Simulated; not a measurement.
Base system: BN in the zinc blende structure (space group F-43m, No. 216; a = 3.6057 Å).

Modification: a fraction x = 0.75 of the B sites is given to Ga, ordered in a cell of 8 atoms (starting symmetry Amm2) and fully relaxed.

Levels (PAW): PBEsol (420 eV, no spin-orbit coupling); r2SCAN (500 eV, no SOC); HSE06 (420 eV, without spin-orbit coupling).

At the geometry relaxed with PBEsol, these levels gave the following band gaps, in shuffled order: (a) 3.36 eV, (b) 2.10 eV, (c) 2.53 eV.

Match each gap to its level.

(a) HSE06; (b) PBEsol; (c) r2SCAN.

Single points use the geometry relaxed with PBEsol. Each cell is one ordered arrangement of few atoms, which overstates ordering effects compared with a random alloy. Whether these cells are dynamically stable was not tested. This is not the structure that GaN has at room temperature and ambient pressure.
